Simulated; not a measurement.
Pair distribution function (Cd-Te) of CdTe (zinc blende), cell Cd32Te32, with the crystal as the starting point [in the run: it stayed crystalline; mean temperature 301 K (target 300 K); density 5.42 g/cm³, volume +8 % from the start crystal's; Γ point only, which a denser mesh shifts by -0.1 GPa in pressure and 0.01 eV/Å in forces], from MD at 301 K. These are PBE, large-core Te (plane waves, PAW) values and carry that method's errors. Volume per atom 36.79 Å³, mean pressure -0.1 GPa.

(r (Å), g(r)): (1.86, 0.00); (1.90, 0.00); (1.94, 0.00); (1.98, 0.00); (2.02, 0.00); (2.06, 0.00); (2.10, 0.00); (2.14, 0.00); (2.18, 0.00); (2.22, 0.00); (2.26, 0.00); (2.30, 0.00); (2.34, 0.00); (2.38, 0.00); (2.42, 0.00); (2.46, 0.00); (2.50, 0.00); (2.54, 0.00); (2.58, 0.00); (2.62, 0.06); (2.66, 0.45); (2.70, 1.48); (2.74, 3.71); (2.78, 7.27); (2.82, 10.4); (2.86, 11.8); (2.90, 11.2); (2.94, 8.75); (2.98, 6.10); (3.02, 3.92); (3.06, 2.41); (3.10, 1.30); (3.14, 0.65); (3.18, 0.32); (3.22, 0.18); (3.26, 0.10); (3.30, 0.04); (3.34, 0.04); (3.38, 0.01); (3.42, 0.01); (3.46, 0.00); (3.50, 0.00); (3.54, 0.00); (3.58, 0.01); (3.62, 0.00); (3.66, 0.00); (3.70, 0.00); (3.74, 0.00); (3.78, 0.00); (3.82, 0.00); (3.86, 0.00); (3.90, 0.00); (3.94, 0.00); (3.98, 0.00); (4.02, 0.00); (4.06, 0.00); (4.10, 0.00); (4.14, 0.00); (4.18, 0.00); (4.22, 0.00); (4.26, 0.00); (4.30, 0.00); (4.34, 0.00); (4.38, 0.00); (4.42, 0.00); (4.46, 0.00); (4.50, 0.00); (4.54, 0.00); (4.58, 0.00); (4.62, 0.00); (4.66, 0.00); (4.70, 0.00); (4.74, 0.00); (4.78, 0.01); (4.82, 0.04); (4.86, 0.06); (4.90, 0.08); (4.94, 0.13); (4.98, 0.21); (5.02, 0.27); (5.06, 0.48); (5.10, 0.65); (5.14, 0.94); (5.18, 1.27); (5.22, 1.70); (5.26, 2.13); (5.30, 2.62); (5.34, 3.23); (5.38, 3.68); (5.42, 4.05)

Problem. From the above, determine where the first shell ends and the number of neighbours in it.

Solution. g is nil from 3.6 to 4.7 Å, so any cut there serves; 4.0 Te round each Cd and 4.0 Cd round each Te in the shell, from n = 4πρ∫r²g(r)dr, where ρ is the number density of the neighbouring species alone, half that of all atoms.
